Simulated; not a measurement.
Take OsSb2 (space group Pnnm, No. 58; a = 5.9546 Å, b = 6.6881 Å, c = 3.2045 Å) as the base.

One thing is altered: a hydrostatic pressure of 0.7 GPa.

Levels (PAW): PBEsol (420 eV, scalar-relativistic without spin-orbit coupling); HSE06 (420 eV, no spin-orbit coupling).

The geometry is relaxed with PBEsol.

| Item | Result |
|---|---|
| PBEsol band gap | 0.33 eV |

How does going to HSE06 change the band gap?

The band gap rises by 0.53 eV (0.33 eV → 0.86 eV).

Single points use the geometry relaxed with PBEsol. HSE06 was sampled on its mesh, a few special points and the semilocal edge points, so its gap is an upper bound. Spin-orbit coupling, missing from the scalar runs, can matter with Os and Sb. Load acts through the strain it causes; cell and atoms are relaxed under it. No phonon test of stability was made.
